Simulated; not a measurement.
Starting structure for NH2 on the 1x1 (0001) surface of hcp Co, ferromagnetic, one in a 2x2 cell, started at the site 'top Co'.

```xyz
19
Lattice="4.9858 0.0000 0.0000 -2.4929 4.3179 0.0000 0.0000 0.0000 25.5000" Properties=species:S:1:pos:R:3 pbc="T T T"
Co     1.2465     0.7196     9.7630
Co     0.0000     2.8786     9.7630
Co     3.7394     0.7196     9.7630
Co     2.4929     2.8786     9.7630
Co     0.0000     1.4393    11.7164
Co    -1.2465     3.5982    11.7164
Co     2.4929     1.4393    11.7164
Co     1.2465     3.5982    11.7164
Co     1.2465     0.7196    13.7836
Co     0.0000     2.8786    13.7836
Co     3.7394     0.7196    13.7836
Co     2.4929     2.8786    13.7836
Co     0.0000     1.4393    15.7370
Co    -1.2465     3.5982    15.7370
Co     2.4929     1.4393    15.7370
Co     1.2465     3.5982    15.7370
N      0.0000     1.4393    17.7370
H      0.8200     1.4393    18.3171
H     -0.8200     1.4393    18.3171
```

All values below come from PBE (plane waves to 420 eV, PAW).

Model: 19-atom slab, 6.0 Å thick at the start under the adsorbate (thin: gaps and levels are the slab's own), 7x7x1 mesh, Fermi-Dirac 0.1 eV, dipole correction, 8 atoms held, the rest relaxed; held to the start's symmetry, so lower structures may exist; spin-polarised, no spin-orbit, no U, no dispersion correction. Held atoms (counted from 1): 1, 2, 3, 4, 5, 6, 7, 8.

**Question.** Which atoms move most when this structure relaxes, how far, and what energy is gained?

**Answer.** the energy falls by 0.65 eV. The run ends with a moment of 26.9 μB a cell. At the end it is bonded to 3 Co. In PBE it is, or lies within 0.03 eV of, the lowest of the starts that converged. Moves over a fifth of the largest (Å, atoms counted from 1):

```json
[
 {"atom": "H18", "Δx": "0.00", "Δy": "1.41", "Δz": "-0.45"},
 {"atom": "H19", "Δx": "0.00", "Δy": "1.41", "Δz": "-0.45"},
 {"atom": "N17", "Δx": "0.00", "Δy": "1.26", "Δz": "-0.47"}
]
```

Path of the relaxation:

```
step  E − E_final (eV)  largest force component (eV/Å)
----  ----------------  ------------------------------
1                0.647                           2.087
3                0.426                           0.694
7                0.407                           0.030
9                0.397                           0.220
11               0.354                           0.256
13               0.192                           0.467
16               0.004                           0.071
19               0.000                           0.010
```
